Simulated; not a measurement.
# Parameter sweep on TlI (Cmcm, 4 atoms in the cell)

```cif
data_I2Tl2
_chemical_formula_sum 'Tl2 I2'
_space_group_name_H-M_alt 'P 1'
_space_group_IT_number 1
_cell_length_a 6.94911
_cell_length_b 6.94911
_cell_length_c 5.24366
_cell_angle_alpha 90.000
_cell_angle_beta 90.000
_cell_angle_gamma 140.683
loop_
_space_group_symop_operation_xyz
  'x, y, z'
loop_
_atom_site_label
_atom_site_type_symbol
_atom_site_fract_x
_atom_site_fract_y
_atom_site_fract_z
_atom_site_occupancy
Tl1 Tl 0.39154 0.60846 0.75000 1
Tl2 Tl 0.60846 0.39154 0.25000 1
I1 I 0.13601 0.86399 0.75000 1
I2 I 0.86399 0.13601 0.25000 1
```

Base run A: PBEsol, default PAW files made with PBE, self-consistent single point.

Its settings: basis.ecutwfc = 420 eV; kpoints.mp_grid.grid = 7 7 6; hamiltonian.xc = pbesol; hamiltonian.pseudopotentials = {kind: paw} (the program's default PAW files); scf.occupations.method = fermi_dirac; scf.occupations.width = 0.02 eV.

The starting cell comes from a database of computed structures (which also holds hypothetical and non-ambient phases and stackings), without a prior relaxation at this level. Spin-orbit coupling is off. The program's pressure includes its estimate of the finite-basis (Pulay) stress.

Total energies depend on the potentials, the functional and any Hubbard or dispersion term, so they are compared only between runs that share all of them.

Runs:
- B: hamiltonian.xc: pbesol → lda [LDA (PW92)]
- C: hamiltonian.xc: pbesol → blyp [BLYP]
- D: basis.ecutwfc: 420 eV → 500 eV; hamiltonian.xc: pbesol → r2scan [r2SCAN]

```
run  pressure (GPa)  largest force (eV/Å)  gap on the mesh (eV)
---  --------------  --------------------  --------------------
A             -1.26                 0.053                 2.178
B             -2.42                 0.085                 2.109
C              2.45                 0.035                 2.356
D              0.03                 0.005                 2.687
```

Run B against A: The pressure goes from -1.26 to -2.42 GPa, the largest force goes from 0.053 to 0.085 eV/Å and the gap on the mesh goes from 2.178 to 2.109 eV.

Run C against A: The pressure goes from -1.26 to 2.45 GPa, the largest force goes from 0.053 to 0.035 eV/Å and the gap on the mesh goes from 2.178 to 2.356 eV.

Run D against A: The pressure goes from -1.26 to 0.03 GPa, the largest force goes from 0.053 to 0.005 eV/Å and the gap on the mesh goes from 2.178 to 2.687 eV.

Left out of this page: 2 runs of the series held back from this collection.

Keys are those of the program.
